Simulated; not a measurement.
Consider NbSi2 (space group P6_422, No. 181; a = 4.794 Å, c = 6.586 Å).

Structures relaxed with Kohn–Sham DFT with the r2SCAN functional, run with PAW and 500 eV plane waves, without spin-orbit coupling, earlier PAW set.

Base:

Simulated powder pattern, Cu Kα1, λ = 1.54056 Å (kinematic, ideal powder, no thermal factors, no anomalous dispersion; the 10 strongest lines at most, above 2 %, up to 2θ = 90°):

```tsv
2θ (°)	I/Imax (%)	hkl
25.34	67	(101)
34.74	30	(102)
37.49	15	(110)
40.00	100	(111)
41.08	35	(003)
43.57	17	(200)
46.84	63	(112)
69.16	19	(114)
69.33	19	(301)
74.29	15	(302)
```

After one change:

Simulated powder pattern, Cu Kα1, λ = 1.54056 Å (kinematic, ideal powder, no thermal factors, no anomalous dispersion; the 10 strongest lines at most, above 2 %, up to 2θ = 90°):

```json
[
 {"2θ (°)": "25.65", "I/Imax (%)": "68"},
 {"2θ (°)": "35.13", "I/Imax (%)": "30"},
 {"2θ (°)": "38.00", "I/Imax (%)": "15"},
 {"2θ (°)": "40.53", "I/Imax (%)": "100"},
 {"2θ (°)": "41.49", "I/Imax (%)": "35"},
 {"2θ (°)": "44.17", "I/Imax (%)": "17"},
 {"2θ (°)": "47.43", "I/Imax (%)": "63"},
 {"2θ (°)": "70.01", "I/Imax (%)": "19"},
 {"2θ (°)": "70.37", "I/Imax (%)": "19"},
 {"2θ (°)": "75.38", "I/Imax (%)": "15"}
]
```

Which of these changes matches the shifts?
A) pressure 50 GPa
B) pressure 3 GPa
C) pressure 7 GPa
D) pressure 100 GPa

C, pressure 7 GPa. Its volume per atom is 14.05 Å³ against 14.56 Å³, and its space group is P6_422 (No. 181).

Load acts through the strain it causes; cell and atoms are relaxed under it. Whether these cells are dynamically stable was not tested. Competing high-pressure phases were not computed. The final runs are not spin-polarised. An odd electron count without spin: NbSi2.
